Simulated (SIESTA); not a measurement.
Worked example: self-consistent single point of a (001) slab of KBr (cut from a parent of space group no. 225; 8 atoms in the cell) in SIESTA.

Method of the run: GGA PBE, numerical atomic orbitals DZP, PseudoDojo PBE standard norm-conserving potentials (rewritten from UPF to PSML) run with SIESTA 5.4.2.

The change in words: vacuum of 7 angstrom (first run: 14 Å). Reference geometry:
```
KBr
1.0
    4.64357     0.00000     0.00000
   -4.64357     4.64357     0.00000
    0.00000     0.00000    23.85049
Br K
4 4
Direct
  0.00000   0.50000   0.43117
  0.00000   0.00000   0.29350
  0.00000   0.50000   0.70651
  0.00000   0.00000   0.56883
  0.00000   0.00000   0.43117
  0.00000   0.50000   0.29350
  0.00000   0.00000   0.70651
  0.00000   0.50000   0.56883
```

Reference input (self-consistent single point, DFT, GGA PBE, numerical atomic orbitals DZP, PseudoDojo PBE standard norm-conserving potentials (rewritten from UPF to PSML)): XC.functional = GGA; XC.authors = PBE; potentials = PseudoDojo PBE standard; PAO.BasisSize = DZP; PAO.EnergyShift = 0.01 Ry; MeshCutoff = 350 Ry; kgrid.MonkhorstPack = 7 7 1; OccupationFunction = FD; ElectronicTemperature = 0.01 eV; MaxSCFIterations = 150; SCF.Mixer.Method = Pulay; SCF.Mixer.Weight = 0.1. This run's input differs from it in these lines:

```diff
@@ -14,3 +14,3 @@
     -8.775075541    8.775075541    0.000000000
-     0.000000000    0.000000000   45.070890259
+     0.000000000    0.000000000   31.842811166
 %endblock LatticeVectors
@@ -18,10 +18,10 @@
 %block AtomicCoordinatesAndAtomicSpecies
-    -2.321785000    2.321785000   10.283495659  1
-     0.000000000    0.000000000    6.999998976  1
-    -2.321785000    2.321785000   16.850489024  1
-     0.000000000    0.000000000   13.566992341  1
-     0.000000000    0.000000000   10.283495659  2
-    -2.321785000    2.321785000    6.999998976  2
-     0.000000000    0.000000000   16.850489024  2
-    -2.321785000    2.321785000   13.566992341  2
+     2.321785000    2.321785000    6.783501759  1
+     0.000000000    0.000000000    3.499998427  1
+     2.321785000    2.321785000   13.350491573  1
+     0.000000000    0.000000000   10.066988241  1
+     0.000000000    0.000000000    6.783501759  2
+     2.321785000    2.321785000    3.499998427  2
+     0.000000000    0.000000000   13.350491573  2
+     2.321785000    2.321785000   10.066988241  2
 %endblock AtomicCoordinatesAndAtomicSpecies
```

Log, with long lists cut:

```
        iscf     Eharris(eV)        E_KS(eV)     FreeEng(eV)     dDmax    Ef(eV) dHmax(eV)
   scf:    1    -5002.421535    -4992.221330    -4992.221330  0.557685 -2.802837  2.269857
   scf:    2    -4992.497555    -4992.362398    -4992.362398  0.016547 -2.922738  1.943872
   scf:    3    -4992.832164    -4992.658129    -4992.658129  0.074761 -3.531555  0.514796
   scf:    4    -4992.674668    -4992.671178    -4992.671178  0.024208 -3.747357  0.188266
   scf:    5    -4992.671365    -4992.672940    -4992.672940  0.012084 -3.734796  0.104349
   scf:    6    -4992.675435    -4992.674565    -4992.674565  0.011359 -3.793561  0.032896
   scf:    7    -4992.674635    -4992.674610    -4992.674610  0.003541 -3.772134  0.022598
   scf:    8    -4992.674666    -4992.674646    -4992.674646  0.000992 -3.782323  0.004724
   scf:    9    -4992.674652    -4992.674649    -4992.674649  0.000898 -3.779293  0.000689
   scf:   10    -4992.674649    -4992.674649    -4992.674649  0.000029 -3.779120  0.000401
SCF Convergence by DM+H criterion
max |DM_out - DM_in|         :     0.0000288403
max |H_out - H_in|      (eV) :     0.0004006012
SCF cycle converged after 10 iterations

Using DM_out to compute the final energy and forces

siesta: E_KS(eV) =            -4992.6746

siesta: E_KS - E_eggbox =     -4992.6746

siesta: Atomic forces (eV/Ang):
     1    0.000000    0.000000   -0.012139
     2    0.000000   -0.000000   -0.185945
     3    0.000000    0.000000    0.185945
     4   -0.000000   -0.000000    0.012139
     5   -0.000000   -0.000000   -0.014564
     6   -0.000000   -0.000000    0.024982
     7    0.000000   -0.000000   -0.024982
     8   -0.000000   -0.000000    0.014564
   Tot   -0.000000   -0.000000   -0.000000
   Max    0.185945
   Res    0.054436    sqrt( Sum f_i^2 / 3N )
   Max    0.185945    constrained

   [... lines left out ...]
siesta: FreeEng =     -4992.674649
siesta: Cell volume =        363.342774 Ang**3
siesta:           4.76546329          2.30605456  kBar
   [... lines left out ...]
              0.163

mulliken: Qtot =       64.000

Mulliken Atomic Populations:
Atom #   charge [q] valence [e]  Species
     1    -0.125948    7.125948  Br
     2    -0.185635    7.185635  Br
     3    -0.185635    7.185635  Br
     4    -0.125948    7.125948  Br
     5     0.058102    8.941898  K
     6     0.253480    8.746520  K
     7     0.253480    8.746520  K
     8     0.058102    8.941898  K
 Total    -0.000000
```

The run converged in 10 iterations. Against the reference run the free energy goes down by 1.0 meV/atom, the largest force goes from 0.179 to 0.186 eV/Å and the gap on the mesh goes from 4.364 to 4.112 eV.

The starting cell has typed, rounded lattice constants, without a prior relaxation at this level. The slab is cut from that crystal, and its faces are unrelaxed. Its lattice was rescaled by up to half a per cent. Spin polarisation is off, though cut faces can carry moments; a gap of a slab can lie between surface states. Values carry the incompleteness of an atom-centred basis. The basis of the alkali or alkaline-earth atoms may lack their empty d shell, which can raise the gap.

Cost on one core of a shared machine: roughly 70 s.
